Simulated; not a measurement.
# Defect calculation: Ba on the Cs site (Ba_Cs) in orthorhombic CsPbBr3

Method: PBE, PAW (plane waves to 420 eV). The supercell holds 80 host sites (2×1×2 repeats of a cell of 20 atoms), with a 1×2×1 shifted k-point sampling for the final energies. Site at the start: the Cs site. Energies of charged states are corrected for periodic images (point charge plus alignment at distant sites). Dielectric constants: PBE linear response of the host. Host gap at this level: 2.13 eV. A cell of this size leaves errors of a few tenths of an eV.  Spin–orbit coupling is left out, which matters for these heavy elements. Each state is the lowest found from its start.

Charges with a result: +1, 0, −1. Others weren't obtained, and one of them could lie lower, also by skipping a charge.

| charge | moment (μB) | point group | largest move off a lattice site (Å) | image correction with alignment (eV) |
|---|---|---|---|---|
| +1 | not spin-polarised | Cs | 0.51 | 0.06 |
| 0* | 1.0 | Cs | 0.50 | – |
| −1* | not spin-polarised | Cs | 0.49 | – |

* At this level the carrier isn't localised at the defect: at charge 0 electrons occupy the conduction band; at charge −1 electrons occupy the conduction band. Such a state is shallow or no state of the defect, and this cell gives it no level.

Point groups are those of the whole cell at tolerances of 0.03 and 0.1 Å ("near" where only the looser one holds); none is given for unsettled states.

Flagged in the runs: a host whose relaxation on this sampling wasn't shown to rest, a strain field that reaches the edge of the cell.

All states together cost very roughly 100 core-minutes.
